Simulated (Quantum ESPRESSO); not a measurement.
Worked example: self-consistent single point of Ca (Fm-3m, 1 atom in the cell) in Quantum ESPRESSO

Method: PBEsol, SSSP 1.1.2 precision (PBE) pseudopotentials (plane waves; Quantum ESPRESSO).

Input as run:

```fortran
&CONTROL
   calculation = 'scf'
   outdir = './tmp/'
   pseudo_dir = './'
   tprnfor = .true.
   tstress = .true.
/
&SYSTEM
   ibrav = 2
   celldm(1) = 10.5763057907
   nat = 1
   ntyp = 1
   ecutwfc = 50
   ecutrho = 400
   occupations = 'smearing'
   smearing = 'gaussian'
   degauss = 0.0073499
   input_dft = 'pbesol'
/
&ELECTRONS
   conv_thr = 1e-10
   mixing_beta = 0.3
/
ATOMIC_SPECIES
Ca    40.0780  Ca_pbe_v1.uspp.F.UPF
ATOMIC_POSITIONS {crystal}
Ca    0.0000000000    0.0000000000    0.0000000000
K_POINTS {automatic}
10 10 10  0 0 0
```

Output, abridged:

```
     G-vector sticks info
     --------------------
     sticks:   dense  smooth     PW     G-vecs:    dense   smooth      PW
     Sum        1531     769    241                39957    14163    2421

     bravais-lattice index     =            2
     lattice parameter (alat)  =      10.5763  a.u.
     unit-cell volume          =     295.7617 (a.u.)^3
     number of atoms/cell      =            1
     number of atomic types    =            1
     number of electrons       =        10.00
     number of Kohn-Sham states=            9
     kinetic-energy cutoff     =      50.0000  Ry
     charge density cutoff     =     400.0000  Ry
     scf convergence threshold =      1.0E-10
     mixing beta               =       0.3000
     number of iterations used =            8  plain     mixing
     Exchange-correlation= PBESOL
                           (   1   4  10   8   0   0   0)

     crystal axes: (cart. coord. in units of alat)
               a(1) = (  -0.500000   0.000000   0.500000 )
               a(2) = (   0.000000   0.500000   0.500000 )
               a(3) = (  -0.500000   0.500000   0.000000 )

     reciprocal axes: (cart. coord. in units 2 pi/alat)
               b(1) = ( -1.000000 -1.000000  1.000000 )
               b(2) = (  1.000000  1.000000  1.000000 )
               b(3) = ( -1.000000  1.000000 -1.000000 )

     ./Ca_pbe_v1.uspp.F.UPF
     Pseudo is Ultrasoft + core correction, Zval = 10.0
     Using radial grid of  845 points,  6 beta functions with:
     Q(r) pseudized with  8 coefficients,  rinner =    1.500   1.500   1.500
                                                       1.500   1.500

     atomic species   valence    mass     pseudopotential
     Ca               10.00    40.07800     Ca( 1.00)

     48 Sym. Ops., with inversion, found

   Cartesian axes

     site n.     atom                  positions (alat units)
         1        Ca     tau(   1) = (   0.0000000   0.0000000   0.0000000  )

     number of k points=    47  Gaussian smearing, width (Ry)=  0.0073
                       cart. coord. in units 2pi/alat
        k(    1) = (   0.0000000   0.0000000   0.0000000), wk =   0.0020000
        k(    2) = (  -0.1000000   0.1000000  -0.1000000), wk =   0.0160000
        k(    3) = (  -0.2000000   0.2000000  -0.2000000), wk =   0.0160000
   [... 44 lines left out ...]

     Dense  grid:    39957 G-vectors     FFT dimensions: (  48,  48,  48)

     Smooth grid:    14163 G-vectors     FFT dimensions: (  36,  36,  36)

     Initial potential from superposition of free atoms

     starting charge       9.9945, renormalised to      10.0000

     Self-consistent Calculation

     iteration #  1     ecut=    50.00 Ry     beta= 0.30
     Davidson diagonalization with overlap
     ethr =  1.00E-02,  avg # of iterations =  2.6

     Threshold (ethr) on eigenvalues was too large:
     Diagonalizing with lowered threshold

     Davidson diagonalization with overlap
     ethr =  1.31E-05,  avg # of iterations =  5.8

     total energy              =     -74.77723084 Ry
     estimated scf accuracy    <       0.00108795 Ry

     iteration #  2     ecut=    50.00 Ry     beta= 0.30
     Davidson diagonalization with overlap
     ethr =  1.09E-05,  avg # of iterations =  1.0

     total energy              =     -74.77744739 Ry
     estimated scf accuracy    <       0.00053777 Ry

     iteration #  3     ecut=    50.00 Ry     beta= 0.30
     Davidson diagonalization with overlap
     ethr =  5.38E-06,  avg # of iterations =  1.0

     total energy              =     -74.77746335 Ry
     estimated scf accuracy    <       0.00000083 Ry

   [... 3 blocks of this kind left out ...]

     iteration #  7     ecut=    50.00 Ry     beta= 0.30
     Davidson diagonalization with overlap
     ethr =  2.80E-12,  avg # of iterations =  4.1

     total energy              =     -74.77746487 Ry
     estimated scf accuracy    <          2.9E-10 Ry

     iteration #  8     ecut=    50.00 Ry     beta= 0.30
     Davidson diagonalization with overlap
     ethr =  2.80E-12,  avg # of iterations =  1.4

     End of self-consistent calculation

          k = 0.0000 0.0000 0.0000 (  1807 PWs)   bands (ev):

   -37.2943 -18.2360 -18.2360 -18.2360   0.7161   6.9788   6.9788   6.9788
     8.0157

          k =-0.1000 0.1000-0.1000 (  1795 PWs)   bands (ev):

   -37.2932 -18.2479 -18.2377 -18.2377   0.8816   6.8033   7.0390   7.0390
     7.9653

   [... 45 blocks of this kind left out ...]

     the Fermi energy is     4.7101 ev

!    total energy              =     -74.77746487 Ry
     estimated scf accuracy    <          3.6E-11 Ry
     smearing contrib. (-TS)   =      -0.00046894 Ry
     internal energy E=F+TS    =     -74.77699593 Ry

     The total energy is F=E-TS. E is the sum of the following terms:
     one-electron contribution =     -39.98097762 Ry
     hartree contribution      =      20.15728891 Ry
     xc contribution           =     -11.60299035 Ry
     ewald contribution        =     -43.35031688 Ry

     convergence has been achieved in   8 iterations

     Forces acting on atoms (cartesian axes, Ry/au):

     atom    1 type  1   force =     0.00000000    0.00000000    0.00000000

     Total force =     0.000000     Total SCF correction =     0.000000

          total   stress  (Ry/bohr**3)                   (kbar)     P=      -12.22
  -0.00008305  -0.00000000   0.00000000          -12.22       -0.00        0.00
  -0.00000000  -0.00008305  -0.00000000           -0.00      -12.22       -0.00
   0.00000000  -0.00000000  -0.00008305            0.00       -0.00      -12.22

   JOB DONE.
```

The run converged in 8 iterations.

The starting cell has typed, rounded lattice constants, without a prior relaxation at this level. Its lattice was rescaled by up to half a per cent.
